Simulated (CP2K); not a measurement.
A self-consistent single point of a (110) slab of BAs (cut from a parent of space group no. 216; 8 atoms in the cell) with CP2K.

Method of the run: CP2K 2026.2 with PBE, GPW, DZVP-MOLOPT-SR-GTH basis, GTH-PBE potentials (GTH_POTENTIALS).

The change in words: vacuum of 10 angstrom (first run: 14 Å); SURFACE_DIPOLE_CORRECTION: default → T. Reference geometry:
```
AsB
1.0
    4.76566     0.00000     0.00000
    0.00000     3.36983     0.00000
    0.00000     0.00000    19.05478
As B
4 4
Direct
  0.25000   0.75000   0.36736
  0.75000   0.25000   0.45578
  0.25000   0.75000   0.54422
  0.75000   0.25000   0.63264
  0.00000   0.75000   0.45578
  0.50000   0.25000   0.36736
  0.00000   0.75000   0.63264
  0.50000   0.25000   0.54422
```

Reference input (self-consistent single point, DFT PBE, GPW, DZVP-MOLOPT-SR-GTH basis, GTH-PBE potentials (GTH_POTENTIALS)): CUTOFF = 400 Ry; REL_CUTOFF = 50 Ry; SMEAR/METHOD = FERMI_DIRAC; ELECTRONIC_TEMPERATURE = 232.09 K; KPOINTS/SCHEME = MONKHORST-PACK 3 3 1; XC_FUNCTIONAL = PBE; As/BASIS_SET = DZVP-MOLOPT-SR-GTH-q5; As/POTENTIAL = GTH-PBE-q5; B/BASIS_SET = DZVP-MOLOPT-SR-GTH-q3; B/POTENTIAL = GTH-PBE-q3; METHOD = GPW; EPS_DEFAULT = 1e-11. This run's input differs from it in these lines:

```diff
@@ -11,2 +11,4 @@
     POTENTIAL_FILE_NAME GTH_POTENTIALS
+    SURFACE_DIPOLE_CORRECTION T
+    SURF_DIP_DIR Z
     &QS
@@ -65,3 +67,3 @@
       B 0.00000000 3.36983100 0.00000000
-      C 0.00000000 0.00000000 19.05478100
+      C 0.00000000 0.00000000 15.05477600
       PERIODIC XYZ
@@ -70,10 +72,10 @@
       SCALED
-      As       0.25000000     0.75000000     0.36736200
-      As       0.75000000     0.25000000     0.45578500
-      As       0.25000000     0.75000000     0.54421500
-      As       0.75000000     0.25000000     0.63263800
-      B        0.00000000     0.75000000     0.45578500
-      B        0.50000000     0.25000000     0.36736200
-      B        0.00000000     0.75000000     0.63263800
-      B        0.50000000     0.25000000     0.54421500
+      As       0.25000000     0.75000000     0.33212100
+      As       0.75000000     0.25000000     0.44403700
+      As       0.25000000     0.75000000     0.55596300
+      As       0.75000000     0.25000000     0.66787900
+      B        0.00000000     0.75000000     0.44403700
+      B        0.50000000     0.25000000     0.33212100
+      B        0.00000000     0.75000000     0.66787900
+      B        0.50000000     0.25000000     0.55596300
     &END COORD
```

Output, abridged:

```
 SCF WAVEFUNCTION OPTIMIZATION

  Step     Update method      Time    Convergence         Total energy    Change
     1 NoMix/Diag. 0.30E+00      -     1.74298339       -36.9633010959 -3.70E+01
     2 Broy./Diag. 0.30E+00      -     0.10319200       -35.6126116999  1.35E+00
     3 Broy./Diag. 0.30E+00      -     0.15628264       -35.9565930909 -3.44E-01
     4 Broy./Diag. 0.30E+00      -     0.02048756       -36.2203917849 -2.64E-01
     5 Broy./Diag. 0.30E+00      -     0.00815180       -36.2980305920 -7.76E-02
     6 Broy./Diag. 0.30E+00      -     0.00927449       -36.3435935583 -4.56E-02
   [... lines left out ...]
 * / \                                                    surface_dipole.F:207 *
 *******************************************************************************

 ===== Routine Calling Stack =====

            9 calc_dipsurf_potential
            8 qs_ks_build_kohn_sham_matrix
            7 rebuild_ks_matrix
            6 qs_ks_update_qs_env
            5 scf_env_do_scf_inner_loop
            4 scf_env_do_scf
            3 qs_energies
            2 qs_forces
            1 CP2K
Abort(1) on node 0 (rank 0 in comm 0): application called MPI_Abort(MPI_COMM_WORLD, 1) - process 0
```

The program stopped after iteration 7 with the error "Dipole correction needs more vacuum space above the surface", so this run gives no converged energy. 

The starting cell has typed, rounded lattice constants, without a prior relaxation at this level. The slab is cut from that crystal, and its faces are unrelaxed. Its lattice was rescaled by up to half a per cent. Values carry the incompleteness of an atom-centred basis.
